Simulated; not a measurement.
A 49-atom cell of H interstitial in TiSi2 (Fddd), charge 0, off equilibrium (a step of a relaxation). These are PBE, PAW (plane waves to 420 eV) values and carry that method's errors. 4×5×4 shifted k-points, no spin polarisation. The relaxation began from host sites. No random moves were made, so the site's symmetry is held. Other starts of this defect can end lower.

```
49
Lattice="9.612 0.000 0.000 0.000 8.268 0.000 0.000 0.000 8.562" Properties=species:S:1:pos:R:3 pbc="T T T"
Ti     0.000     0.000     4.280
Ti     0.000     4.134     0.001
Ti     1.206     2.067     6.411
Ti     1.198     6.222     2.138
Ti     2.387    -0.004     0.018
Ti     2.403     4.133     4.285
Ti     3.605     2.069     2.146
Ti     3.603     6.205     6.427
Si    -0.013     1.488    -0.078
Si    -0.001     2.787     4.277
Si     0.001     5.481     4.277
Si     0.013     6.780    -0.078
Si     1.265     0.794     2.206
Si     1.207     3.434     2.139
Si     1.204     4.857     6.422
Si     1.207     7.563     6.413
Si     2.439     1.355     4.318
Si     2.416     2.795    -0.004
Si     2.420     5.477     0.007
Si     2.406     6.923     4.282
Si     3.610     0.712     6.447
Si     3.611     3.418     6.421
Si     3.607     4.855     2.149
Si     3.613     7.549     2.150
Ti     4.806     0.000     4.297
Ti     4.806     4.134     0.006
Ti     6.010     2.063     6.427
Ti     6.007     6.199     2.146
Ti     7.226     0.004     0.018
Ti     7.210     4.135     4.285
Ti     8.415     2.046     2.138
Ti     8.406     6.200     6.411
Si     4.808     1.345     0.010
Si     4.812     2.786     4.287
Si     4.801     5.482     4.287
Si     4.804     6.923     0.010
Si     6.000     0.719     2.150
Si     6.006     3.413     2.149
Si     6.002     4.850     6.421
Si     6.003     7.556     6.447
Si     7.207     1.345     4.282
Si     7.193     2.791     0.007
Si     7.196     5.473    -0.004
Si     7.174     6.913     4.318
Si     8.405     0.705     6.413
Si     8.409     3.411     6.422
Si     8.405     4.834     2.139
Si     8.347     7.473     2.206
H      0.000     0.000     0.894
```

**Question.** Which atoms (counted from 1) feel the largest forces, and how much energy is released by the end of this relaxation?

**Answer.** 
```
atom     Fx     Fy     Fz  size (eV/Å)
----  -----  -----  -----  -----------
H49    0.00   0.00  -0.43         0.43
Si12   0.13   0.11   0.15         0.23
Si9   -0.13  -0.11   0.15         0.23
Si13  -0.01  -0.09   0.11         0.14
Si48   0.01   0.09   0.11         0.14
```
Relaxation lowers the energy by 0.065 eV.
